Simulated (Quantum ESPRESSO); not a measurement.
Variants of one calculation on Li2O (Fm-3m, 3 atoms in the cell)

```
Li2O
1.0
    0.00000     2.27264     2.27264
    2.27264     0.00000     2.27264
    2.27264     2.27264     0.00000
Li O
2 1
Cartesian
  3.40896   3.40896   3.40896
  1.13632   1.13632   1.13632
  0.00000   0.00000   0.00000
```

Base run A: LDA (PZ), GBRV 1.5 ultrasoft (LDA) pseudopotentials (Quantum ESPRESSO), self-consistent single point.

Its settings: ecutwfc = 40 Ry; ecutrho = 200 Ry; occupations = smearing; smearing = gauss; degauss = 0.00147 Ry; potentials = {Li: li_lda_v1.4.uspp.F.UPF, O: o_lda_v1.2.uspp.F.UPF}; K_POINTS = automatic 6 6 6 0 0 0; conv_thr = 1e-10 Ry.

The starting cell comes from a database of computed structures (which also holds hypothetical and non-ambient phases and stackings), without a prior relaxation at this level. Its lattice was rescaled by a random factor within 2.5 % of one.

ΔF is the free energy per atom less that of run A. A dash stands where there is no value to compare (another energy zero or no entropy term, no result, no spin, no clean gap, or a mesh too coarse for one). Total energies depend on the potentials, the functional and any Hubbard or dispersion term, so they are compared only between runs that share all of them.

Run A gave: pressure (GPa) -2.69; gap on the mesh (eV) 4.904; k-points 16.

Runs:
- B: tstress: true → default; ecutwfc: 40 Ry → 85 Ry; ecutrho: 200 Ry → default; pseudopotentials: {Li: li_lda_v1.4.uspp.F.UPF, O: o_lda_v1.2.uspp.F.UPF} → {Li: Li.upf, O: O.upf}; K_POINTS: automatic 6 6 6 0 0 0 → automatic 4 4 4 0 0 0; input_dft: default → hse; and 3 further keys [HSE06]; all atoms are also shifted rigidly by a small vector off the symmetric origin, so fewer symmetries are found to reduce the k-points
- C: ecutrho: 200 Ry → 160 Ry
- D: ecutwfc: 40 Ry → 55 Ry; ecutrho: 200 Ry → 440 Ry; pseudopotentials: {Li: li_lda_v1.4.uspp.F.UPF, O: o_lda_v1.2.uspp.F.UPF} → {Li: li_pbe_v1.4.uspp.F.UPF, O: O.pbe-n-kjpaw_psl.0.1.UPF}; input_dft: default → rpbe [RPBE]
- E: conv_thr: 1e-10 Ry → 7.3e-12 Ry
- F: nosym: default → true
- G: degauss: 0.00147 Ry → 0.0018375 Ry
- H: K_POINTS: automatic 6 6 6 0 0 0 → automatic 3 3 3 0 0 0
- I: nbnd: default → 14
- J: diago_david_ndim: default → 4
- K: ecutwfc: 40 Ry → 55 Ry; ecutrho: 200 Ry → 440 Ry; pseudopotentials: {Li: li_lda_v1.4.uspp.F.UPF, O: o_lda_v1.2.uspp.F.UPF} → {Li: li_pbe_v1.4.uspp.F.UPF, O: O.pbe-n-kjpaw_psl.0.1.UPF}; input_dft: default → pw91 [PW91]
- L: mixing_beta: default → 0.2; mixing_mode: default → plain

Problem. What does run K change against A?

Solution. The pressure goes from -2.69 to 4.26 GPa and the gap on the mesh goes from 4.904 to 5.120 eV.

| run | ΔF (meV/atom) | pressure (GPa) | gap on the mesh (eV) | k-points |
|---|---|---|---|---|
| A | 0.00 | -2.69 | 4.904 | 16 |
| B | – | – | 6.704 | 36 |
| C | -0.07 | -2.69 | 4.904 | 16 |
| D | – | 8.19 | 5.218 | 16 |
| E | 0.00 | -2.69 | 4.904 | 16 |
| F | 0.00 | -2.69 | 4.904 | 112 |
| G | 0.00 | -2.69 | 4.904 | 16 |
| H | 8.6 | -2.57 | 5.600 | 4 |
| I | 0.00 | -2.68 | 4.904 | 16 |
| J | 0.00 | -2.69 | 4.904 | 16 |
| K | – | 4.26 | 5.120 | 16 |
| L | 0.00 | -2.69 | 4.904 | 16 |
